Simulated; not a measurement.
Base system: TiC in the rock salt structure (space group Fm-3m, No. 225; relaxed with 0.1 eV smearing).

```xyz
2
Lattice="0.0000 2.1665 2.1665 2.1665 0.0000 2.1665 2.1665 2.1665 0.0000" Properties=species:S:1:pos:R:3 pbc="T T T"
Ti     0.0000     0.0000     0.0000
C      2.1665     2.1665     2.1665
```

Cartesian axes are those of the cell as printed.

The values are results of PBE (plane waves to 420 eV, PAW, no SOC), not measurements.

Base values:

```
Item                            Result
-----------------------------  -------
Pressure                       0.0 GPa
Shortest interatomic distance  2.167 Å
Band gap                          zero
```

Now apply this change: the cell is compressed by 0.50 % along z with no lateral relaxation; the atoms relax in the strained cell.

Q: Estimate the effect on the energy relative to the base.

A: The energy goes up by 0.4 meV/atom.

Q: Predict the new pressure.

A: The pressure (mean of the normal stresses, compression positive) goes from zero to 1.3 GPa.

Q: What happens to the shortest interatomic distance?

A: The shortest interatomic distance falls by 0.011 Å, from 2.167 Å to 2.156 Å.

Q: How does this affect the band gap?

A: The band gap stays zero.

Whether these cells are dynamically stable was not tested. The final runs are not spin-polarised.

The program is a first-principles code.
